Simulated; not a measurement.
**Response to strain in ZrO2**

Consider ZrO2 in the fluorite structure (space group Fm-3m, No. 225; a = 5.116 Å). Axes: x, y, z lie along the cube axes.

Strains are applied to the cell and any free atomic positions relax; under biaxial strain the out-of-plane vector relaxes too.

Levels (PAW): PBE (420 eV, no spin-orbit coupling); r2SCAN (500 eV, no spin-orbit coupling); HSE06 (420 eV, scalar-relativistic without spin-orbit coupling); PBE+SOC (420 eV, noncollinear with spin-orbit coupling).

Band gaps by level, all at the geometries relaxed with PBE:

```json
[
 {"case": "base", "PBE": "3.32 eV", "r2SCAN": "3.84 eV", "HSE06": "4.93 eV", "PBE+SOC": "3.32 eV"},
 {"case": "biaxial strain +1.56 %, plane normal [110], relaxed out of plane", "PBE": "3.15 eV", "r2SCAN": "…", "HSE06": "…", "PBE+SOC": "3.15 eV"},
 {"case": "biaxial strain +3.19 %, plane normal [111], relaxed out of plane", "PBE": "3.27 eV", "r2SCAN": "3.78 eV", "HSE06": "…", "PBE+SOC": "3.27 eV"},
 {"case": "isotropic strain +1.19 %", "PBE": "3.22 eV", "r2SCAN": "…", "HSE06": "4.81 eV", "PBE+SOC": "3.22 eV"},
 {"case": "isotropic strain +5.38 %", "PBE": "2.86 eV", "r2SCAN": "3.32 eV", "HSE06": "4.38 eV", "PBE+SOC": "2.86 eV"},
 {"case": "tensor shear ε_yz = −2.16 %", "PBE": "3.31 eV", "r2SCAN": "3.83 eV", "HSE06": "4.92 eV", "PBE+SOC": "3.32 eV"}
]
```

Problem. Some entries are withheld; estimate them.

Solution. 
- biaxial strain +1.56 %, plane normal [110], relaxed out of plane, r2SCAN: 3.66 eV
- biaxial strain +1.56 %, plane normal [110], relaxed out of plane, HSE06: 4.74 eV
- biaxial strain +3.19 %, plane normal [111], relaxed out of plane, HSE06: 4.86 eV
- isotropic strain +1.19 %, r2SCAN: 3.72 eV

A biaxial case was relaxed in a doubled cell and then solved in the primitive one. Single points use the geometry relaxed with PBE. The hybrid gap comes from the SCF mesh plus the semilocal run's edge points and a few special points and is an upper bound. The spin-orbit shifts are approximate. No phonon test of stability was made. This is not the structure that ZrO2 has at room temperature and ambient pressure.
